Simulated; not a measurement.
## What biaxial strain −0.50 %, plane normal [001], relaxed out of plane does to Mg2Sn

The reference is Mg$_{2}$Sn (space group Fm-3m, No. 225; a = 6.7471 Å; relaxed with 0.1 eV smearing). Axes: x, y, z lie along the cube axes.

Perturbation: compressive biaxial strain of 0.50 % in the plane normal to [001], as in epitaxy on a mismatched substrate; the out-of-plane cell vector and the atoms relax.

Calculations: PBEsol (PAW; 420 eV plane waves; no SOC). k-mesh 15×15×15 (Γ-centred); smearing 0.1 eV (Fermi–Dirac).

```csv
quantity,base,changed,shift
volume per atom,25.60 Å³,25.43 Å³,-0.165 Å³
space group,Fm-3m (No. 225),I4/mmm (No. 139),–
shortest interatomic distance,2.922 Å,2.915 Å,-0.0062 Å
energy relative to the base (free energy F),0 meV/atom,+0.3 meV/atom,+0.3 meV/atom
"pressure (mean of the normal stresses, compression positive)",0.0 GPa,0.3 GPa,+0.3 GPa
band gap,zero,zero,–
out-of-plane strain,–,+0.36 %,–
mean in-plane stress (compression positive),–,+0.4 GPa,–
```

Final structure (turned so that z lies along the plane normal):

```xyz
3
Lattice="4.7471 0.0000 0.0000 0.0000 4.7471 0.0000 2.3735 -2.3735 3.3856" Properties=species:S:1:pos:R:3 pbc="T T T"
Mg     4.7471     2.3735     1.6928
Mg     2.3735     0.0000     1.6928
Sn     0.0000     0.0000     0.0000
```

Stability against distortions was not tested.
